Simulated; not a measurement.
By hand: energy of configuration A over configuration B

Consider the energy of configuration A over configuration B. The value is E(A) − E(B).

A: a supercell of 64 sites of Al (fcc, Fm-3m) with C off the lattice sites (4 Al at 1.94 Å); spin state with PBE: run without spin.

B: a supercell of 64 sites of Al (fcc, Fm-3m) with C off the lattice sites (6 Al at 2.10 Å); spin state with PBE: run without spin.

The program with PAW potentials; structures come from PBE relaxations, nuclei static, no net charge. The program runs with its default PAW set. Other levels take these structures. The lattices are those relaxed with PBE, so at other levels the solids can be strained, which adds to the spread. Larger cells are relaxed from a start prepared with the learned potential CHGNet, on a coarser mesh till forces fall under 0.03 eV/Å, which some starts already meet. A dispersion term (D3(BJ), or D4 for r2SCAN) was computed beside these levels and is taken off wherever the name lacks it. Cell A has symmetry F-43m and got no random move, so less symmetric positions, which may lie lower, weren't tried. Cell B has symmetry Fm-3m and got no random move, so less symmetric positions, which may lie lower, weren't tried.

Total energies of the cells in eV, at zero smearing width. They compare only within one column; the weights balance every element.

```tsv
cell	atoms	weight	r2SCAN	PBE+D3(BJ)
A: Al:C_i	65	+1	-34836.02013	-34671.29625
B: Al:C_i	65	−1	-34836.30083	-34671.55902
```

r2SCAN: (-34836.02013) − (-34836.30083) = 0.281 eV.

PBE+D3(BJ): (-34671.29625) − (-34671.55902) = 0.263 eV.

What follows from the r2SCAN value: Fcc has two tetrahedral sites (A) for each octahedral one (B). Per site, and with no vibrational entropy, the ratio of A's occupation to B's in equilibrium is exp(−ΔE/k_BT) with ΔE = 0.281 eV: 1.9×10^-5 at 300 K and 0.038 at 1000 K.
